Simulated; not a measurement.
Starting structure for SiCl3 on the (111) surface of germanium (2x2 Ge adatom at T4; a constructed slab, bottom: 4 H on 4 bottom sites), one in a cell of 57 Å², started at the site 'over Ge at depth 1.5 Å'.

```
CELL_PARAMETERS angstrom
      8.14587     0.00000     0.00000
     -4.07294     7.05453     0.00000
      0.00000     0.00000    33.50000
ATOMIC_POSITIONS crystal
  Ge 0.00000 0.00000 0.33721
  Ge 0.50000 0.00000 0.33721
  Ge 0.00000 0.50000 0.33721
  Ge 0.50000 0.50000 0.33721
  Ge 0.16667 0.33333 0.36203
  Ge 0.66667 0.33333 0.36203
  Ge 0.16667 0.83333 0.36203
  Ge 0.66667 0.83333 0.36203
  Ge 0.16726 0.33274 0.43637
  Ge 0.66549 0.33274 0.43637
  Ge 0.16726 0.83451 0.43637
  Ge 0.66667 0.83333 0.43505
  Ge 0.33333 0.16667 0.46255
  Ge 0.83183 0.16366 0.46045
  Ge 0.33634 0.66817 0.46045
  Ge 0.83183 0.66817 0.46045
  Ge 0.33333 0.16667 0.53774
  Ge 0.82714 0.15427 0.53493
  Ge 0.34573 0.67286 0.53493
  Ge 0.82714 0.67286 0.53493
  Ge 0.00149 0.00075 0.56398
  Ge 0.49925 0.00075 0.56398
  Ge 0.00000 0.50000 0.54781
  Ge 0.49925 0.49851 0.56398
  Ge 0.97630 0.98815 0.63988
  Ge 0.51185 0.98815 0.63988
  Ge 0.00000 0.50000 0.62053
  Ge 0.51185 0.52370 0.63988
  Ge 0.15863 0.34137 0.65603
  Ge 0.68275 0.34137 0.65603
  Ge 0.15863 0.81725 0.65603
  Ge 0.66667 0.83333 0.67800
  H  0.00082 0.00041 0.29069
  H  0.49959 0.00041 0.29069
  H  0.00000 0.50000 0.29070
  H  0.49959 0.49918 0.29069
  Ge 0.00000 0.50000 0.69946
  Si 0.15863 0.34137 0.74662
  Cl 0.39433 0.34137 0.76752
  Cl 0.15863 0.57708 0.76752
  Cl 0.92292 0.10567 0.76752
```

All values below come from PBE (plane waves to 420 eV, PAW).

Slab: 41 atoms, 13.7 Å thick at the start with caps and adatoms under the adsorbate (thin: gaps and levels are the slab's own); k 3x3x1, smearing 0.01 eV, dipole-corrected; 20 atoms held, the rest relaxed; no symmetry held; spin-polarised, no spin-orbit, no U, no dispersion correction. Held atoms (counted from 1): 1, 2, 3, 4, 5, 6, 7, 8, 9, 10, 11, 12, 13, 14, 15, 16, 33, 34, 35, 36.

Which atoms move most when this structure relaxes, how far, and what energy is gained?

the energy falls by 1.98 eV; the adsorbate broke or entered a bond of the host. The run ends with a moment of 0.9 μB a cell, a value that depends on the mesh. At the end it is bonded to Ge. In PBE this state lies 0.05 eV over the lowest of the starts that converged ('top Ge #2'). Moves over a fifth of the largest (Å, atoms counted from 1):

| atom | Δx | Δy | Δz |
|---|---|---|---|
| Ge37 | -2.02 | 1.17 | 0.38 |
| Cl40 | 1.07 | 0.20 | -0.60 |
| Cl39 | -0.16 | -1.03 | -0.61 |
| Cl41 | -0.60 | 0.66 | -0.60 |
| Si38 | 0.10 | -0.06 | -0.69 |
| Ge32 | 0.17 | -0.10 | -0.46 |

Path of the relaxation:

```
step  E − E_final (eV)  largest force component (eV/Å)
----  ----------------  ------------------------------
1                1.984                           1.901
4                0.933                           0.401
7                0.686                           0.125
10               0.563                           0.198
14               0.299                           0.296
17               0.047                           0.110
20               0.001                           0.090
23               0.000                           0.023
```
